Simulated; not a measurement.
CdS in the wurtzite type, held in plane at the (0001) lattices named and relaxed along the normal at PBE; tensile side. Left out are strains over 5 %, unequal in-plane strains and gaps under 0.1 eV.

Computed with PBE (plane waves to 420 eV, PAW). Scalar-relativistic, without spin–orbit coupling; in CdS, whose valence edge is mostly sulfur 3p, it changes the gap only slightly.

| in-plane lattice of | in-plane strain (%) | PBE gap (eV) |
|---|---|---|
| CdSe -3 % | 1.310 | 1.08 |
| CdS +2 % | 2.000 | 1.04 |
| CdSe -2 % | 2.360 | 1.03 |
| CdS +3 % | 3.000 | withheld |
| ZnTe | 3.890 | 0.95 |
| CdSe | 4.440 | 0.93 |

Q: Fit y = a + b x to the rows shown by least squares, with x the second column and y the third, and predict the withheld row.

A: The fit gives a = 1.141 and b = -0.0481, with a root-mean-square miss of 0.003 on the rows shown. At x = 3.000 it predicts 1.00; the run gives 0.99, the same to within rounding.
